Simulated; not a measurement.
## Relaxation of cell and atoms of GeO2 (P3_221, 9 atoms in the cell) at several settings

```
GeO2
1.0
    4.85389     0.00000     0.00000
   -2.42695     4.20359     0.00000
    0.00000     0.00000     5.53138
Ge O
3 6
Direct
  0.55154   0.55154   0.50000
  0.44846   0.00000   0.16667
  0.00000   0.44846   0.83333
  0.30593   0.39511   0.74468
  0.60489   0.91082   0.41135
  0.08918   0.69407   0.07801
  0.39511   0.30593   0.25532
  0.91082   0.60489   0.58865
  0.69407   0.08918   0.92199
```

Base: PBE, PAW files. Its settings: basis.ecutwfc = 420 eV; kpoints.mp_grid.grid = 6 6 5; hamiltonian.xc = pbe; hamiltonian.pseudopotentials = {kind: paw} (the program's default PAW files); scf.occupations.method = gaussian; scf.occupations.width = 0.01 eV. Starting volume 12.54 Å³ per atom.

Each line gives the change from the base single point and the result:

- relax: default → cell and atoms: pressure 0.02 GPa; largest force (vector length) 0.004 eV/Å; final cell a = 5.0886 Å, b = 5.0886 Å, c = 5.7689 Å, α = 90.00°, β = 90.00°, γ = 120.00°; final volume per atom 14.37 Å³; relaxation steps 10; free energy against the base single point -92.5 meV/atom.
- hamiltonian.dispersion: default → d3bj; relax: default → cell and atoms [DFT, PBE-D3BJ, plane waves, PAW files]: pressure 0.02 GPa; largest force (vector length) 0.002 eV/Å; final cell a = b = 4.9915 Å, c = 5.7206 Å, α = β = 90.00°, γ = 120.00°; final volume per atom 13.72 Å³; relaxation steps 9.

The starting cell comes from a database of computed structures (which also holds hypothetical and non-ambient phases and stackings), without a prior relaxation at this level. Its lattice was rescaled by a random factor within 2.5 % of one. In the base run, forces exceed 1 eV/Å. The program's pressure includes its estimate of the finite-basis (Pulay) stress.

Left out of this page: 1 run of the series outside the window shown, repeating another row's setting, or not comparable.

Keys are those of the program.
